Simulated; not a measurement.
The reference is GaSb in the zinc blende structure (space group F-43m, No. 216; a = 6.2135 Å). Axes: x, y, z lie along the cube axes.

Method: plane-wave PAW DFT at the PBE level (unnamed code 420 eV), without spin-orbit coupling.

Strains are applied to the cell and any free atomic positions relax; under biaxial strain the out-of-plane vector relaxes too.

One change was made to it. Results:

| quantity | base | after |
|---|---|---|
| energy relative to the base (free energy F) | 0 meV/atom | +10 meV/atom |
| pressure | 0.0 GPa | 2.5 GPa |

Which of these changes matches the shifts?
A) isotropic strain −1.61 %
B) isotropic strain +1.16 %
C) biaxial strain −1.63 %, plane normal [110], relaxed out of plane

A, isotropic strain −1.61 %. For comparison, the energy relative to the base in the other runs: biaxial strain −1.63 %, plane normal [110], relaxed out of plane gives +5.1 meV/atom; isotropic strain +1.16 % gives +4.8 meV/atom.

No phonon test of stability was made. All final runs are without spin polarisation.
